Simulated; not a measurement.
A set of related cells and their work function (top / bottom face where they differ).

Cell A: a slab of Al (fcc, Fm-3m) cut along (111), 64 atoms, hexagonal cell of 8.57 Å (63.6 Å²), symmetry P3m1 within 0.02 Å, 16.0 Å thick under 16 Å of vacuum, in-plane vectors held at the crystal's; planes from bottom to top: Al9 × 7 | Ti; added, foreign or displaced atoms, above the top plane: Ti bound to 3 Al at 2.59 Å; spin state with PBE: run without spin, k-point mesh 5×5×1.
```yaml
crystal:
  lattice:
    - [8.57134, 0.00000, 0.00000]
    - [4.28567, 7.42300, 0.00000]
    - [0.00000, 0.00000, 31.99228]
  atoms:
    - { symbol: Al, position: [0.00003, 0.00003, 0.24841] }
    - { symbol: Al, position: [0.33327, 0.00003, 0.24841] }
    - { symbol: Al, position: [0.66655, 0.00024, 0.24845] }
    - { symbol: Al, position: [0.00003, 0.33327, 0.24841] }
    - { symbol: Al, position: [0.33369, 0.33369, 0.24761] }
    - { symbol: Al, position: [0.66595, 0.33369, 0.24761] }
    - { symbol: Al, position: [0.00024, 0.66655, 0.24845] }
    - { symbol: Al, position: [0.33369, 0.66595, 0.24761] }
    - { symbol: Al, position: [0.66655, 0.66655, 0.24845] }
    - { symbol: Al, position: [0.11111, 0.11111, 0.32248] }
    - { symbol: Al, position: [0.44433, 0.11174, 0.32232] }
    - { symbol: Al, position: [0.77727, 0.11174, 0.32232] }
    - { symbol: Al, position: [0.11174, 0.44433, 0.32232] }
    - { symbol: Al, position: [0.44444, 0.44444, 0.32200] }
    - { symbol: Al, position: [0.77727, 0.44433, 0.32232] }
    - { symbol: Al, position: [0.11174, 0.77727, 0.32232] }
    - { symbol: Al, position: [0.44433, 0.77727, 0.32232] }
    - { symbol: Al, position: [0.77778, 0.77778, 0.32244] }
    - { symbol: Al, position: [0.88822, 0.22255, 0.39555] }
    - { symbol: Al, position: [0.22255, 0.22255, 0.39555] }
    - { symbol: Al, position: [0.55521, 0.22291, 0.39550] }
    - { symbol: Al, position: [0.88901, 0.55532, 0.39530] }
    - { symbol: Al, position: [0.22291, 0.55521, 0.39550] }
    - { symbol: Al, position: [0.55521, 0.55521, 0.39550] }
    - { symbol: Al, position: [0.88901, 0.88901, 0.39530] }
    - { symbol: Al, position: [0.22255, 0.88822, 0.39555] }
    - { symbol: Al, position: [0.55532, 0.88901, 0.39530] }
    - { symbol: Al, position: [0.99971, 0.99971, 0.46863] }
    - { symbol: Al, position: [0.33392, 0.99971, 0.46863] }
    - { symbol: Al, position: [0.66647, 0.00039, 0.46893] }
    - { symbol: Al, position: [0.99971, 0.33392, 0.46863] }
    - { symbol: Al, position: [0.33332, 0.33332, 0.46902] }
    - { symbol: Al, position: [0.66670, 0.33332, 0.46902] }
    - { symbol: Al, position: [0.00039, 0.66647, 0.46893] }
    - { symbol: Al, position: [0.33332, 0.66670, 0.46902] }
    - { symbol: Al, position: [0.66647, 0.66647, 0.46893] }
    - { symbol: Al, position: [0.11111, 0.11111, 0.54160] }
    - { symbol: Al, position: [0.44473, 0.11063, 0.54238] }
    - { symbol: Al, position: [0.77797, 0.11063, 0.54238] }
    - { symbol: Al, position: [0.11063, 0.44473, 0.54238] }
    - { symbol: Al, position: [0.44444, 0.44444, 0.54186] }
    - { symbol: Al, position: [0.77797, 0.44473, 0.54238] }
    - { symbol: Al, position: [0.11063, 0.77797, 0.54238] }
    - { symbol: Al, position: [0.44473, 0.77797, 0.54238] }
    - { symbol: Al, position: [0.77778, 0.77778, 0.54254] }
    - { symbol: Al, position: [0.88996, 0.22169, 0.61435] }
    - { symbol: Al, position: [0.22169, 0.22169, 0.61435] }
    - { symbol: Al, position: [0.55650, 0.22033, 0.61448] }
    - { symbol: Al, position: [0.88826, 0.55681, 0.61665] }
    - { symbol: Al, position: [0.22033, 0.55650, 0.61448] }
    - { symbol: Al, position: [0.55650, 0.55650, 0.61448] }
    - { symbol: Al, position: [0.88826, 0.88826, 0.61665] }
    - { symbol: Al, position: [0.22169, 0.88996, 0.61435] }
    - { symbol: Al, position: [0.55681, 0.88826, 0.61665] }
    - { symbol: Al, position: [0.00008, 0.00008, 0.68883] }
    - { symbol: Al, position: [0.33318, 0.00008, 0.68883] }
    - { symbol: Al, position: [0.66501, 0.00331, 0.69352] }
    - { symbol: Al, position: [0.00008, 0.33318, 0.68883] }
    - { symbol: Al, position: [0.32837, 0.32837, 0.68702] }
    - { symbol: Al, position: [0.67660, 0.32837, 0.68702] }
    - { symbol: Al, position: [0.00331, 0.66501, 0.69352] }
    - { symbol: Al, position: [0.32837, 0.67660, 0.68702] }
    - { symbol: Al, position: [0.66501, 0.66501, 0.69352] }
    - { symbol: Ti, position: [0.44444, 0.44444, 0.74745] }
```

Cell B: a slab of Al (fcc, Fm-3m) cut along (111), 63 atoms, hexagonal cell of 8.57 Å (63.6 Å²), symmetry P3m1 within 0.02 Å, 14.1 Å thick under 16 Å of vacuum, in-plane vectors held at the crystal's; planes from bottom to top: Al9 × 6 | TiAl8; added, foreign or displaced atoms, within the planes: Ti bound to 9 Al at 2.77–2.85 Å; spin state with PBE: run without spin, k-point mesh 5×5×1.
```
CELL_PARAMETERS angstrom
      8.57134     0.00000     0.00000
      4.28567     7.42300     0.00000
      0.00000     0.00000    29.99694
ATOMIC_POSITIONS crystal
  Al 0.99887 0.00074 0.26566
  Al 0.33333 0.00000 0.26664
  Al 0.66706 0.00074 0.26566
  Al 0.99887 0.33373 0.26566
  Al 0.33407 0.33373 0.26566
  Al 0.66667 0.33333 0.26479
  Al 0.00000 0.66667 0.26605
  Al 0.33407 0.66553 0.26566
  Al 0.66706 0.66553 0.26566
  Al 0.10980 0.11177 0.34476
  Al 0.44510 0.11177 0.34476
  Al 0.77720 0.11227 0.34435
  Al 0.11097 0.44473 0.34481
  Al 0.44560 0.44387 0.34435
  Al 0.77720 0.44387 0.34435
  Al 0.11097 0.77763 0.34481
  Al 0.44510 0.77647 0.34476
  Al 0.77806 0.77763 0.34481
  Al 0.88774 0.22280 0.42243
  Al 0.22185 0.22297 0.42232
  Al 0.55613 0.22280 0.42243
  Al 0.88812 0.55478 0.42231
  Al 0.22377 0.55478 0.42231
  Al 0.55613 0.55441 0.42243
  Al 0.88812 0.89043 0.42231
  Al 0.22185 0.88852 0.42232
  Al 0.55630 0.88852 0.42232
  Al 0.99944 0.00107 0.50022
  Al 0.33333 0.00000 0.50009
  Al 0.66616 0.00107 0.50022
  Al 0.99944 0.33282 0.50022
  Al 0.33440 0.33282 0.50022
  Al 0.66667 0.33333 0.50084
  Al 0.00000 0.66667 0.49979
  Al 0.33440 0.66611 0.50022
  Al 0.66616 0.66611 0.50022
  Al 0.11079 0.11127 0.57832
  Al 0.44461 0.11127 0.57832
  Al 0.77735 0.11197 0.57859
  Al 0.11153 0.44361 0.57730
  Al 0.44531 0.44401 0.57859
  Al 0.77735 0.44401 0.57859
  Al 0.11153 0.77819 0.57730
  Al 0.44461 0.77745 0.57832
  Al 0.77695 0.77819 0.57730
  Al 0.88592 0.22371 0.65656
  Al 0.22195 0.22276 0.65589
  Al 0.55704 0.22371 0.65656
  Al 0.88874 0.55541 0.65415
  Al 0.22252 0.55541 0.65415
  Al 0.55704 0.55258 0.65656
  Al 0.88874 0.88918 0.65415
  Al 0.22195 0.88862 0.65589
  Al 0.55610 0.88862 0.65589
  Al 0.99780 0.00065 0.73426
  Al 0.33333 0.00000 0.73373
  Al 0.66821 0.00065 0.73426
  Al 0.99780 0.33488 0.73426
  Al 0.33399 0.33488 0.73426
  Ti 0.66667 0.33333 0.73131
  Al 0.00000 0.66667 0.73063
  Al 0.33399 0.66447 0.73426
  Al 0.66821 0.66447 0.73426
```

Cell C: a slab of Al (fcc, Fm-3m) cut along (111), 63 atoms, hexagonal cell of 8.57 Å (63.6 Å²), symmetry P3m1 within 0.02 Å, 14.1 Å thick under 16 Å of vacuum, in-plane vectors held at the crystal's; planes from bottom to top: Al9 × 5 | TiAl8 | Al9; added, foreign or displaced atoms, within the planes: Ti bound to 12 Al at 2.81–2.88 Å; spin state with PBE: run without spin, k-point mesh 5×5×1.
```
CELL_PARAMETERS angstrom
      8.57134     0.00000     0.00000
      4.28567     7.42300     0.00000
      0.00000     0.00000    29.99694
ATOMIC_POSITIONS crystal
  Al 0.00041 0.00041 0.26561
  Al 0.33274 0.00118 0.26493
  Al 0.66585 0.00041 0.26561
  Al 0.00118 0.33274 0.26493
  Al 0.33274 0.33274 0.26493
  Al 0.66688 0.33290 0.26536
  Al 0.00041 0.66585 0.26561
  Al 0.33290 0.66688 0.26536
  Al 0.66688 0.66688 0.26536
  Al 0.11152 0.11152 0.34429
  Al 0.44362 0.11152 0.34429
  Al 0.77714 0.11238 0.34444
  Al 0.11152 0.44362 0.34429
  Al 0.44398 0.44398 0.34439
  Al 0.77871 0.44398 0.34439
  Al 0.11238 0.77714 0.34444
  Al 0.44398 0.77871 0.34439
  Al 0.77714 0.77714 0.34444
  Al 0.88961 0.22164 0.42213
  Al 0.22222 0.22222 0.42278
  Al 0.55542 0.22164 0.42213
  Al 0.88961 0.55542 0.42213
  Al 0.22164 0.55542 0.42213
  Al 0.55556 0.55556 0.42202
  Al 0.88889 0.88889 0.42226
  Al 0.22164 0.88961 0.42213
  Al 0.55542 0.88961 0.42213
  Al 0.00026 0.00026 0.50036
  Al 0.33311 0.00044 0.50049
  Al 0.66616 0.00026 0.50036
  Al 0.00044 0.33311 0.50049
  Al 0.33311 0.33311 0.50049
  Al 0.66697 0.33272 0.49933
  Al 0.00026 0.66616 0.50036
  Al 0.33272 0.66697 0.49933
  Al 0.66697 0.66697 0.49933
  Al 0.11247 0.11247 0.57901
  Al 0.44173 0.11247 0.57901
  Al 0.77733 0.11201 0.57902
  Al 0.11247 0.44173 0.57901
  Al 0.44448 0.44448 0.57717
  Al 0.77772 0.44448 0.57717
  Al 0.11201 0.77733 0.57902
  Al 0.44448 0.77772 0.57717
  Al 0.77733 0.77733 0.57902
  Al 0.89333 0.22261 0.65555
  Ti 0.22222 0.22222 0.65529
  Al 0.55073 0.22261 0.65555
  Al 0.89333 0.55073 0.65555
  Al 0.22261 0.55073 0.65555
  Al 0.55556 0.55556 0.65284
  Al 0.88889 0.88889 0.65777
  Al 0.22261 0.89333 0.65555
  Al 0.55073 0.89333 0.65555
  Al 0.00130 0.00130 0.73643
  Al 0.33230 0.00207 0.73441
  Al 0.66406 0.00130 0.73643
  Al 0.00207 0.33230 0.73441
  Al 0.33230 0.33230 0.73441
  Al 0.66572 0.33522 0.73175
  Al 0.00130 0.66406 0.73643
  Al 0.33522 0.66572 0.73175
  Al 0.66572 0.66572 0.73175
```

Cell D: a slab of Al (fcc, Fm-3m) cut along (111), 63 atoms, hexagonal cell of 8.57 Å (63.6 Å²), symmetry P3m1 within 0.02 Å, 14.1 Å thick under 16 Å of vacuum, in-plane vectors held at the crystal's; planes from bottom to top: Al9 × 4 | TiAl8 | Al9 × 2; added, foreign or displaced atoms, within the planes: Ti bound to 12 Al at 2.81–2.83 Å; spin state with PBE: run without spin, k-point mesh 5×5×1.
```yaml
crystal:
  lattice:
    - [8.57134, 0.00000, 0.00000]
    - [4.28567, 7.42300, 0.00000]
    - [0.00000, 0.00000, 29.99694]
  atoms:
    - { symbol: Al, position: [0.99953, 0.00094, 0.26589] }
    - { symbol: Al, position: [0.33384, 0.00051, 0.26602] }
    - { symbol: Al, position: [0.66565, 0.00051, 0.26602] }
    - { symbol: Al, position: [0.99991, 0.33338, 0.26599] }
    - { symbol: Al, position: [0.33384, 0.33232, 0.26602] }
    - { symbol: Al, position: [0.66671, 0.33338, 0.26599] }
    - { symbol: Al, position: [0.99953, 0.66620, 0.26589] }
    - { symbol: Al, position: [0.33427, 0.66620, 0.26589] }
    - { symbol: Al, position: [0.66671, 0.66658, 0.26599] }
    - { symbol: Al, position: [0.11141, 0.11051, 0.34479] }
    - { symbol: Al, position: [0.44444, 0.11111, 0.34539] }
    - { symbol: Al, position: [0.77808, 0.11051, 0.34479] }
    - { symbol: Al, position: [0.11141, 0.44475, 0.34479] }
    - { symbol: Al, position: [0.44384, 0.44475, 0.34479] }
    - { symbol: Al, position: [0.77778, 0.44444, 0.34458] }
    - { symbol: Al, position: [0.11111, 0.77778, 0.34470] }
    - { symbol: Al, position: [0.44384, 0.77808, 0.34479] }
    - { symbol: Al, position: [0.77808, 0.77808, 0.34479] }
    - { symbol: Al, position: [0.88911, 0.22177, 0.42134] }
    - { symbol: Al, position: [0.22145, 0.22261, 0.42254] }
    - { symbol: Al, position: [0.55594, 0.22261, 0.42254] }
    - { symbol: Al, position: [0.88911, 0.55578, 0.42134] }
    - { symbol: Al, position: [0.22230, 0.55540, 0.42212] }
    - { symbol: Al, position: [0.55510, 0.55578, 0.42134] }
    - { symbol: Al, position: [0.88873, 0.88897, 0.42212] }
    - { symbol: Al, position: [0.22230, 0.88897, 0.42212] }
    - { symbol: Al, position: [0.55594, 0.88811, 0.42254] }
    - { symbol: Al, position: [0.99948, 0.00104, 0.50052] }
    - { symbol: Al, position: [0.33430, 0.00097, 0.50083] }
    - { symbol: Al, position: [0.66473, 0.00097, 0.50083] }
    - { symbol: Al, position: [0.99914, 0.33377, 0.49907] }
    - { symbol: Al, position: [0.33430, 0.33140, 0.50083] }
    - { symbol: Al, position: [0.66710, 0.33377, 0.49907] }
    - { symbol: Al, position: [0.99948, 0.66615, 0.50052] }
    - { symbol: Al, position: [0.33437, 0.66615, 0.50052] }
    - { symbol: Al, position: [0.66710, 0.66580, 0.49907] }
    - { symbol: Al, position: [0.11437, 0.11115, 0.57794] }
    - { symbol: Ti, position: [0.44444, 0.11111, 0.57734] }
    - { symbol: Al, position: [0.77449, 0.11115, 0.57794] }
    - { symbol: Al, position: [0.11437, 0.44115, 0.57794] }
    - { symbol: Al, position: [0.44448, 0.44115, 0.57794] }
    - { symbol: Al, position: [0.77778, 0.44444, 0.57652] }
    - { symbol: Al, position: [0.11111, 0.77778, 0.57931] }
    - { symbol: Al, position: [0.44448, 0.78103, 0.57794] }
    - { symbol: Al, position: [0.77449, 0.78103, 0.57794] }
    - { symbol: Al, position: [0.88939, 0.22122, 0.65446] }
    - { symbol: Al, position: [0.22762, 0.21952, 0.65425] }
    - { symbol: Al, position: [0.55285, 0.21952, 0.65425] }
    - { symbol: Al, position: [0.88939, 0.55606, 0.65446] }
    - { symbol: Al, position: [0.22193, 0.55615, 0.65627] }
    - { symbol: Al, position: [0.55455, 0.55606, 0.65446] }
    - { symbol: Al, position: [0.88948, 0.88859, 0.65627] }
    - { symbol: Al, position: [0.22193, 0.88859, 0.65627] }
    - { symbol: Al, position: [0.55285, 0.89429, 0.65425] }
    - { symbol: Al, position: [0.99947, 0.00107, 0.73505] }
    - { symbol: Al, position: [0.33399, 0.00066, 0.73402] }
    - { symbol: Al, position: [0.66535, 0.00066, 0.73402] }
    - { symbol: Al, position: [0.00025, 0.33321, 0.73355] }
    - { symbol: Al, position: [0.33399, 0.33201, 0.73402] }
    - { symbol: Al, position: [0.66654, 0.33321, 0.73355] }
    - { symbol: Al, position: [0.99947, 0.66613, 0.73505] }
    - { symbol: Al, position: [0.33440, 0.66613, 0.73505] }
    - { symbol: Al, position: [0.66654, 0.66691, 0.73355] }
```

All numbers come from an electronic-structure code, plane waves with PAW, its PAW set soft_1, cutoff 420 eV, 500 eV for r2SCAN. The structures are at rest with PBE, within the held lattices; other levels are single points on them. Neutral cells; Fermi-Dirac smearing of at most 0.10 eV in the solids, energies taken to zero width. The lattices are those relaxed with PBE, so at other levels the solids can be strained, which adds to the spread. Larger cells are relaxed from a start prepared with the learned potential CHGNet, on a coarser mesh till forces fall under 0.03 eV/Å, which some starts already meet. Cells are local rest points, mostly with their start's symmetry. Values are for these cell sizes. A dispersion term ran beside these levels; it doesn't touch the electrons. Vacuum level less Fermi level; the slabs are metallic.

Question: Predict the work function (top / bottom face where they differ) (eV) of each cell with PBE.

Answer: 
```json
[
 {"system": "A", "PBE": "3.18 / 4.08"},
 {"system": "B", "PBE": "4.02"},
 {"system": "C", "PBE": "4.11 / 4.06"},
 {"system": "D", "PBE": "4.02"}
]
```

With PBE the top face's value is lowest for A and highest for C.

Question: How do the other levels compare?

Answer: 
```json
[
 {"cell": "A", "r2SCAN": "3.10 / 4.13"},
 {"cell": "B", "r2SCAN": "4.07"},
 {"cell": "C", "r2SCAN": "4.16 / 4.12"},
 {"cell": "D", "r2SCAN": "4.06 / 4.09"}
]
```

With r2SCAN the top face's value is lowest for A and highest for C.
